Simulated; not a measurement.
Troubleshooting the program: a failed run on Cs2CuF4 (P1, 7 atoms in the cell). The aim is a self-consistent single point with DFT, PBEsol, plane waves, PAW files made with PBE.

Input as run:

Input:
```yaml
# Cs2CuF4
crystal:
  lattice:
    - [-2.15970500, 2.15970500, 7.06324500]
    - [2.15970500, -2.15970500, 7.06324500]
    - [2.15970500, 2.15970500, -7.06324500]
  atoms:
    - { symbol: Cs, position: [0.39605300, 0.34131700, 0.02350900] }
    - { symbol: Cs, position: [0.64934500, 0.64094400, -0.00145600] }
    - { symbol: Cu, position: [-0.00262600, -0.01571000, -0.01893000], spin: 1.0 }
    - { symbol: F, position: [0.14374900, 0.13945200, 0.01878700] }
    - { symbol: F, position: [0.85227800, 0.86859300, -0.01507700] }
    - { symbol: F, position: [0.47876000, 0.00735800, 0.47467600] }
    - { symbol: F, position: [-0.01755900, 0.51804500, 0.51849000] }
basis:
  ecutwfc: 420.0
kpoints:
  mp_grid: { grid: [4, 4, 5] }
hamiltonian:
  xc: pbesol
  pseudopotentials: { paw: { folder: ./paw }, kind: paw_fr }
magnetization:
  spin_polarized: true
  spin_orbit: true
scf:
  occupations: { method: gaussian, width: 0.1 }
output:
  forces: true
  eigenvalues: true
  stress: true
```

Output (repeated stretches shortened):

```
Error: inconsistent input (magnetization.spin_orbit, magnetization.noncollinear): true requires noncollinear: true — spin–orbit coupling acts on 2-spinor wavefunctions; set both flags
```

Read the log: what does the program object to, and what is the fix?

The fault is spin-orbit coupling without the non-collinear switch. Spin-orbit coupling mixes the two spin components, so the orbitals must be spinors. To fix it, switch non-collinear spin on with it, or drop the coupling. The program stopped before any SCF iteration.

An input that runs soundly differs in these lines (not the only fix; some lines may just follow from the change or write a value another way):
```diff
-  pseudopotentials: { paw: { folder: ./paw }, kind: paw_fr }
+  pseudopotentials: { paw: { folder: ./paw }, kind: paw }
-  spin_orbit: true
```

With that input, the run converged in 18 iterations: free energy E − TS (on the zero of these files) -20966.7968 eV; Fermi level (on the code's own zero) 6.07 eV; pressure 0.97 GPa; largest force (vector length) 0.836 eV/Å; size of the cell's spin moment 1.00 μB (DFT, PBEsol, plane waves, PAW files made with PBE).

On the sound input: the starting cell comes from a database of computed structures (which also holds hypothetical and non-ambient phases and stackings), without a prior relaxation at this level. Its atoms were displaced at random from the sites of space group no. 139. With one magnetic atom in the cell only a parallel order is possible. The program's pressure includes its estimate of the finite-basis (Pulay) stress.
